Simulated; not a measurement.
**A computed series for PdF2: response to strain**

Base system: PdF₂ in the rutile structure (space group P4_2/mnm, No. 136; a = 4.811 Å, c = 3.471 Å).

Strains are applied to the cell and any free atomic positions relax.

The values are results of PBEsol, PAW, 420 eV (no spin-orbit coupling), not measurements.

Notes on the quantities. pressure: mean of the normal stresses, compression positive; energy relative to the base: free energy F.

```tsv
variant	pressure	volume per atom	energy relative to the base
base	0.0 GPa	13.39 Å³	0 meV/atom
isotropic strain −1.60 %	…	12.76 Å³	+12 meV/atom
isotropic strain +3.66 %	…	14.91 Å³	…
isotropic strain +4.56 %	-10.2 GPa	15.30 Å³	…
```

Question: Some entries are withheld; estimate them.

Answer: 
- isotropic strain −1.60 %, pressure: 6.4 GPa
- isotropic strain +3.66 %, pressure: -9.2 GPa
- isotropic strain +3.66 %, energy relative to the base: +50 meV/atom
- isotropic strain +4.56 %, energy relative to the base: +74 meV/atom

No phonon test of stability was made. Starting moments died away, wholly or in part, for the base; another magnetic solution may exist. No Hubbard U is applied, and correlation can decide whether such a compound is a metal. The final runs are not spin-polarised, whereas real rutile PdF₂ is an antiferromagnet with high-spin Pd²⁺: the cell, pressures and energies here are those of a nonmagnetic model state.
